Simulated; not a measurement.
Functionals compared on a F vacancy (surface) in a 3x3 cell of the 1x1 (100) surface of rock-salt LiF (cut with top plane F + Li), in the program (plane waves, PAW). The structure was relaxed with PBE; the other rows are single points on it, each with its references at the same level. The formation energy is for a neutral vacancy, with the removed F counted as half a F2 molecule. The highest filled level is that of the electron left at the vacancy, so the gap isn't that of clean LiF. Cutoff 420 eV (500 eV for r2SCAN). The points keep PBE's geometry, so the relaxation around the vacancy under r2SCAN and HSE06 themselves is left out. HSE06 used the coarser mesh 2x2x1.

Set-up: 71 atoms, 6.1 Å thick at the start (thin: gaps and levels are the slab's own); mesh 3x3x1; 0.01 eV smearing; dipole correction on; 18 atoms held, the rest relaxed; start symmetry kept, larger cells not searched; spin-polarised from one start with parallel moments (other orders not tried), ending with about 1.0 μB a cell; orders that need a larger cell were not tried, no spin-orbit, no U. These notes are the PBE run's. r2SCAN: The program's check for a lower electronic state was not made. HSE06: The program's check for a lower electronic state was not made.

A dash marks a value that is undefined for that row or was read on another mesh.

```json
[
 {"functional": "PBE", "formation energy (eV)": "6.61", "gap of the slab on its k-mesh (eV)": "0.90", "highest filled level below the top vacuum level (eV)": "2.51", "magnetic moment of the cell (μB)": "1.00"},
 {"functional": "r2SCAN", "formation energy (eV)": "6.96", "gap of the slab on its k-mesh (eV)": "1.28", "highest filled level below the top vacuum level (eV)": "2.60", "magnetic moment of the cell (μB)": "1.00"},
 {"functional": "HSE06", "formation energy (eV)": "6.82", "gap of the slab on its k-mesh (eV)": "–", "highest filled level below the top vacuum level (eV)": "–", "magnetic moment of the cell (μB)": "1.00"}
]
```

The program is a quantum-chemistry and plane-wave code.
